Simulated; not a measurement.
BP under load (space group R3m), r2SCAN with spin-orbit coupling, rigid bands. Condition of this run: uniaxial stress along [111] of -12 GPa (compression positive) (the target of the relaxation). Band gap 1.27 eV, N_c = 5.51e19 cm⁻³ and N_v = 1.23e19 cm⁻³ at 300 K, conductivity masses of 0.341 mₑ (electrons) and 0.359 mₑ (holes). Take k_BT = 0.02585 eV.

Task: A film of it is 5 nm thick. Estimate the confinement energies in an infinite well.

Result: ħ²π²/(2m t²) = 0.376 eV·nm²/(m/mₑ × t²) gives 44.1 meV for electrons and 41.9 meV for holes, so the gap would widen to about 1.36 eV. Finite barriers and nonparabolic bands lower this, and with several valleys or bands the heaviest mass along the normal sets the lowest level, not this average.

Task: Find the intrinsic carrier density and the intrinsic Fermi level.

Result: n_i = √(N_c N_v) exp(−E_g/2k_BT) = 2.60e19 × exp(−24.56) = 5.6e8 cm⁻³. The level lies (k_BT/2) ln(N_v/N_c) = -19 meV from mid-gap (positive towards the conduction band). Each 0.1 eV added to the gap lowers n_i by a factor of 6.9.

Task: What thermal injection velocity √(2k_BT/πm) limits a ballistic channel?

Result: 9.21e6 cm/s for electrons and 8.98e6 cm/s for holes, a ratio of √(m_h/m_e) = 1.03, for dilute carriers.

Rigid bands with the computed gap; masses take one relaxation time for all states. Geometry: cell and atoms relaxed with PBEsol.
